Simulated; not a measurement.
Starting structure for Cu on the (0001) surface of wurtzite GaN (2x2 Ga adatom at T4; a constructed slab, bottom: 3 H on 4 bottom sites), one in a cell of 36 Å², started at the site 'over Ga at depth 1.7 Å #2'.

Host crystal: wurtzite GaN, with a band gap (PBE, scalar-relativistic without spin-orbit coupling).

```yaml
crystal:
  lattice:
    - [6.43695, 0.00000, 0.00000]
    - [-3.21848, 5.57456, 0.00000]
    - [0.00000, 0.00000, 33.00000]
  atoms:
    - { symbol: N, position: [0.33364, 0.16636, 0.32306] }
    - { symbol: N, position: [0.83272, 0.16636, 0.32304] }
    - { symbol: N, position: [0.33364, 0.66728, 0.32304] }
    - { symbol: N, position: [0.83332, 0.66668, 0.32083] }
    - { symbol: Ga, position: [0.16664, 0.33336, 0.34201] }
    - { symbol: Ga, position: [0.67413, 0.34820, 0.34087] }
    - { symbol: Ga, position: [0.15180, 0.82587, 0.34087] }
    - { symbol: Ga, position: [0.67408, 0.82592, 0.34090] }
    - { symbol: N, position: [0.16667, 0.33333, 0.40089] }
    - { symbol: N, position: [0.66667, 0.33333, 0.40089] }
    - { symbol: N, position: [0.16667, 0.83333, 0.40089] }
    - { symbol: N, position: [0.66667, 0.83333, 0.40089] }
    - { symbol: Ga, position: [0.33333, 0.16667, 0.42048] }
    - { symbol: Ga, position: [0.83333, 0.16667, 0.42048] }
    - { symbol: Ga, position: [0.33333, 0.66667, 0.42048] }
    - { symbol: Ga, position: [0.83333, 0.66667, 0.42048] }
    - { symbol: N, position: [0.33311, 0.16689, 0.48007] }
    - { symbol: N, position: [0.83333, 0.16602, 0.48012] }
    - { symbol: N, position: [0.33398, 0.66667, 0.48012] }
    - { symbol: N, position: [0.83289, 0.66711, 0.48017] }
    - { symbol: Ga, position: [0.16644, 0.33356, 0.49994] }
    - { symbol: Ga, position: [0.66714, 0.33362, 0.49977] }
    - { symbol: Ga, position: [0.16638, 0.83286, 0.49977] }
    - { symbol: Ga, position: [0.66670, 0.83330, 0.50049] }
    - { symbol: N, position: [0.16617, 0.33383, 0.55929] }
    - { symbol: N, position: [0.66762, 0.33374, 0.55919] }
    - { symbol: N, position: [0.16626, 0.83238, 0.55919] }
    - { symbol: N, position: [0.66663, 0.83337, 0.56087] }
    - { symbol: Ga, position: [0.33339, 0.16661, 0.57916] }
    - { symbol: Ga, position: [0.83589, 0.17194, 0.57973] }
    - { symbol: Ga, position: [0.32806, 0.66411, 0.57973] }
    - { symbol: Ga, position: [0.83600, 0.66400, 0.57967] }
    - { symbol: N, position: [0.33337, 0.16663, 0.63645] }
    - { symbol: N, position: [0.83583, 0.17164, 0.64029] }
    - { symbol: N, position: [0.32836, 0.66417, 0.64029] }
    - { symbol: N, position: [0.83588, 0.66412, 0.64025] }
    - { symbol: Ga, position: [0.16931, 0.33069, 0.66341] }
    - { symbol: Ga, position: [0.66143, 0.33071, 0.66340] }
    - { symbol: Ga, position: [0.16929, 0.83857, 0.66340] }
    - { symbol: Ga, position: [0.66671, 0.83329, 0.64961] }
    - { symbol: H, position: [0.33201, 0.16799, 0.29198] }
    - { symbol: H, position: [0.83597, 0.16796, 0.29195] }
    - { symbol: H, position: [0.33204, 0.66403, 0.29195] }
    - { symbol: Ga, position: [0.33334, 0.16666, 0.71460] }
    - { symbol: Cu, position: [0.66143, 0.33071, 0.77096] }
```

The numbers are results of PBE (plane waves to 420 eV, PAW), not measurements.

Slab: 45 atoms, 13.9 Å thick at the start with caps and adatoms under the adsorbate (thin: gaps and levels are the slab's own); k 4x4x1, smearing 0.01 eV, dipole-corrected; 23 atoms held, the rest relaxed; no symmetry held; spin-polarised, no spin-orbit, no U, no dispersion correction. Held atoms (counted from 1): 1, 2, 3, 4, 5, 6, 7, 8, 9, 10, 11, 12, 13, 14, 15, 16, 17, 18, 19, 20, 41, 42, 43.

### Question
Which atoms move most when this structure relaxes, how far, and what energy is gained?

### Answer
the energy falls by 1.33 eV; the adsorbate broke or entered a bond of the host. The run ends with a moment of 0.9 μB a cell, a value that depends on the mesh. At the end it is bonded to 2 Ga. In PBE it is, or lies within 0.03 eV of, the lowest of the starts that converged. Moves over a fifth of the largest (Å, atoms counted from 1):

```tsv
atom	Δx	Δy	Δz
Cu45	-0.03	-0.01	-1.25
Ga44	-0.48	-0.28	0.36
```

Path of the relaxation:

```
step  E − E_final (eV)
----  ----------------
1                1.332
2                0.998
3                0.784
4                0.566
6                0.153
7                0.028
8                0.005
10               0.000
```
